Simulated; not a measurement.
Output of an unnamed-code run (abridged):

```
WARN the atoms were moved onto the symmetric positions of the space group found under crystal.symmetry.tolerance 1.0e-5 (fractional …
WARN output.stress: scf.convergence.dr2_threshold = 1e-7 eV (the SCF's general default) is looser than the 6e-10 eV advised for a printed stress (1e-10 eV for …
WARN output.stress: scf.exx.energy_threshold = 1e-6 eV is looser than the 6e-8 eV advised for a stress under a hybrid functional (1e-8 eV for each atom of the …
WARN dft: RAYON_NUM_THREADS=1 ignored (pool sized by the plan → 1); use --threads N
Pseudopotentials: kind: paw
Pseudopotential: Cd, paw, valence charge 20
Pseudopotential: I, paw, valence charge 17
Crystal: 6 atoms, lattice volume = 237.959 Å³
Basis set: ecut = 420.4159175005146 eV, 4663 PW (Γ), exchange–correlation on 60×60×200 points (8 copies of the dense FFT grid, shifted against one another)
Bands: 65, of which v1, the nominal top of the filled ones, is band 54 counted from 1 (53 counted from 0)
Symmetry: 12 space group operations
Space group: P63mc (ITA 186), of the structure as read, at distance tolerance 6.2e-5 Å
k-points: 4 of 16
PAW frozen core: Cd, regenerated for the run's functional, and the local potential with it
PAW frozen core: I, regenerated for the run's functional, and the local potential with it
Initial density: superposition of atomic densities (neutral atoms: chi_scale 0, normalization atom), corrected by the library's trained network
Initial wavefunctions: pseudopotential atomic-orbital guess
Eigensolver: davidson
Functional: x = pbe(κ = 0.804, μ = 0.2195149727645171), c = pbe(β = 0.06672455060314922), warm-up for x = 0.75 pbe(κ = 0.804, μ = 0.2195149727645171) + 0.25 exact, c = pbe(β = 0.06672455060314922)
   [... inner SCF lines left out ...]
SCF 1 stopped early in 3 iterations: F = -46564.033429 eV  dr2 = 7.85e-5
Functional: x = 0.75 pbe(κ = 0.804, μ = 0.2195149727645171) + 0.25 exact, c = pbe(β = 0.06672455060314922)
Exchange kernel: α = 0.2500, full range, Wigner–Seitz truncation, v(0) = 8392.5693 eV·Å³, q-mesh 4×4×1, nearest image of the exchange supercell L = 14.73 Å, …
SCF 2 stopped early in 6 iterations: F = -46585.661358 eV  dr2 = 1.39e-5
hybrid outer 1: dexx = +3.843e-2 eV, tail = 1.30e-4 eV
Exchange kernel: α = 0.2500, full range, Wigner–Seitz truncation, v(0) = 8392.5693 eV·Å³, q-mesh 4×4×1, nearest image of the exchange supercell L = 14.73 Å, …
SCF 3 converged in 5 iterations: F = -46585.661304 eV  dr2 = 1.27e-9
hybrid outer 2: dexx = +2.644e-6 eV, tail = 1.10e-7 eV, Δε = 4.67e-3 eV (about 1.72e-4 eV left of the loop's levels), ΔF = 2.13e-2 eV/Å (tail 3.67e-3)
Exchange kernel: α = 0.2500, full range, Wigner–Seitz truncation, v(0) = 8392.5693 eV·Å³, q-mesh 4×4×1, nearest image of the exchange supercell L = 14.73 Å, …
SCF 4 converged in 2 iterations: F = -46585.661305 eV  dr2 = 3.57e-10
hybrid outer 3: dexx = +1.479e-9 eV, tail = 8.91e-10 eV, Δε = 1.46e-4 eV (about 2.35e-5 eV left of the loop's levels), ΔF = 3.30e-4 eV/Å (tail 3.10e-4)
hybrid SCF converged: 3 outer / 13 inner (+3 warm-up), last move |dexx| = 1.48e-9 eV, tail = 8.91e-10 eV
Stability not checked (fock_operator)
Free energy (F): -46585.661305 eV
Frozen-core exchange: fock
Harris-Foulkes:  -46585.661305 eV  (|F-HF|=3.64e-11)
Internal energy: -46585.661305 eV  (E = F + TS)
E sigma→0 (E₀):  -46585.661305 eV
Fermi energy:    5.834861 eV
--- Per-component energies (eV) ---
  E_band       = -2958.416846
  E_kinetic    = 1762.202154
  E_local      = -18208.839789  (includes V_loc(G=0)·N_el)
  E_nonlocal   = -293.464186
  E_hartree    = 8900.875099
  E_xc         = -664.683685
  E_vxc        = -734.869062  (∫ρ·V_xc dr)
  E_exx        = -421.900026  (= α·E_x^exact, valence–valence)
  E_paw        = -27232.741626  (= ΣΔE_a)
  E_vpaw       = -2441.396063  (= ΣTr[D̂ρ^β])
  E_aug_tail   = 0.000015  (compensation charges beyond the density's cutoff)
  E_ewald      = -10424.492294
  E_core_change = -2.616966  (= ΣΔE_core)
  E_smearing   = -0.000000  (= −TS)
  E_closure    = -0.000000  (closes the sum)
  Σ components = -46585.661305   (vs F -46585.661305, Δ=-7.28e-12)
--- Forces (eV/Å), atoms counted from 1 ---
  atom   1  Cd     0.00000000     0.00000000    -0.00273830
  atom   2  Cd     0.00000000    -0.00000000    -0.00273830
  atom   3  I      0.00000000    -0.00000000    -0.24244001
  atom   4  I      0.00000000     0.00000000    -0.24244001
  atom   5  I     -0.00000000     0.00000000     0.24517004
  atom   6  I     -0.00000000    -0.00000000     0.24517004
  max |Σ_I F_I| component: 1.66e-5 eV/Å
--- Stress (GPa, compression-positive) ---
       -0.669517      -0.000000      -0.000000
       -0.000000      -0.669517      -0.000000
        0.000000      -0.000000      -0.907868
  P = ⅓ Tr σ = -0.7490 GPa (-7.490 kbar)
  The stress holds the Pulay correction. Without it, at fixed plane waves, as pw.x and ABINIT print it: P = -0.8099 GPa
--- Band table (eV) ---
  k-point 0: bands = ["-102.7955", "-102.7955", "-62.5272", "-62.5272", "-62.5272", "-62.5272", "-62.5244", "-62.5243", "-42.2034", "-42.2034", "-42.2033", "-42.2033", "-42.2003", "-42.2003", "-42.2003", "-42.2003", "-42.1899", "-42.1899", [...]
  k-point 1: bands = ["-102.7955", "-102.7955", "-62.5271", "-62.5271", "-62.5271", "-62.5271", "-62.5243", "-62.5243", "-42.2033", "-42.2032", "-42.2032", "-42.2032", "-42.2002", "-42.2002", "-42.2002", "-42.2002", "-42.1899", "-42.1899", [...]
  k-point 2: bands = ["-102.7955", "-102.7955", "-62.5271", "-62.5271", "-62.5271", "-62.5271", "-62.5243", "-62.5242", "-42.2032", "-42.2032", "-42.2031", "-42.2031", "-42.2001", "-42.2001", "-42.2000", "-42.2000", "-42.1900", "-42.1899", [...]
  k-point 3: bands = ["-102.7955", "-102.7955", "-62.5271", "-62.5271", "-62.5271", "-62.5271", "-62.5243", "-62.5243", "-42.2032", "-42.2032", "-42.2031", "-42.2031", "-42.2001", "-42.2001", "-42.2000", "-42.2000", "-42.1899", "-42.1899", [...]
```

The structure:

```
CELL_PARAMETERS angstrom
      4.31893     0.00000     0.00000
     -2.15947     3.74031     0.00000
      0.00000     0.00000    14.73055
ATOMIC_POSITIONS crystal
  Cd 0.33333 0.66667 0.50004
  Cd 0.66667 0.33333 0.00004
  I  0.00000 0.00000 0.61789
  I  0.00000 0.00000 0.11789
  I  0.66667 0.33333 0.38208
  I  0.33333 0.66667 0.88208
```

**Question.** Write an input that gives this output.

**Answer.** Other spellings and defaults could give the same log, and not every line can be read from it. The input that was run (DFT, PBE0, plane waves, default PAW files made with PBE):

Unnamed-code input:
```yaml
# CdI2
crystal:
  lattice:
    - [4.31893200, 0.00000000, 0.00000000]
    - [-2.15946600, 3.74030500, 0.00000000]
    - [0.00000000, 0.00000000, 14.73054600]
  atoms:
    - { symbol: Cd, position: [0.33333300, 0.66666700, 0.50004000] }
    - { symbol: Cd, position: [0.66666700, 0.33333300, 0.00004000] }
    - { symbol: I, position: [0.00000000, 0.00000000, 0.61789000] }
    - { symbol: I, position: [0.00000000, 0.00000000, 0.11789000] }
    - { symbol: I, position: [0.66666700, 0.33333300, 0.38208000] }
    - { symbol: I, position: [0.33333300, 0.66666700, 0.88208000] }
basis:
  ecutwfc: 30.9 Ry
kpoints:
  mp_grid:
    grid: [4, 4, 1]
hamiltonian:
  xc: pbe0
  pseudopotentials:
    kind: paw
scf:
  occupations:
    method: gaussian
    width: 0.0037 Ry
output:
  forces: true
  eigenvalues: true
  stress: true
```

The starting cell comes from a database of computed structures (which also holds hypothetical and non-ambient phases and stackings), without a prior relaxation at this level. Its lattice was rescaled by a random factor within 2.5 % of one. Spin-orbit coupling is off. The unnamed code's pressure includes its estimate of the finite-basis (Pulay) stress.

The unnamed code is a quantum-chemistry and plane-wave program.
